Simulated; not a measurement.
CrAs: response to strain

Base system: CrAs in the NiAs type structure (space group P6_3/mmc, No. 194; a = 3.575 Å, c = 5.520 Å; ferromagnetic; a cell from a computed database, its experimental status unchecked; relaxed with 0.1 eV smearing). Axes: x lies along a and z along c of the hexagonal cell.

Strains are applied to the cell and any free atomic positions relax; under biaxial strain the out-of-plane vector relaxes too.

The values are results of PBEsol (plane waves to 420 eV, PAW, no spin-orbit coupling), not measurements.

Candidates:
(a) uniaxial strain ε_zz = −5.77 %
(b) tensor shear ε_xy = −3.88 %
(c) biaxial strain −0.86 %, plane normal [001]

Before the change:

| Quantity | Value |
|---|---|
| Pressure | 0.0 GPa |

Notes on the quantities. pressure: mean of the normal stresses.

Order them by pressure, highest first.

(a) uniaxial strain ε_zz = −5.77 % (8.7 GPa), (c) biaxial strain −0.86 %, plane normal [001] (1.1 GPa), (b) tensor shear ε_xy = −3.88 % (-0.2 GPa)

Other magnetic orders, which the real material may have, were not ruled out. No symmetry-breaking start was tried, so stability is untested. Competing phases were not computed, and the real material may leave this structure well within this range.

The program is a code for electronic structure.
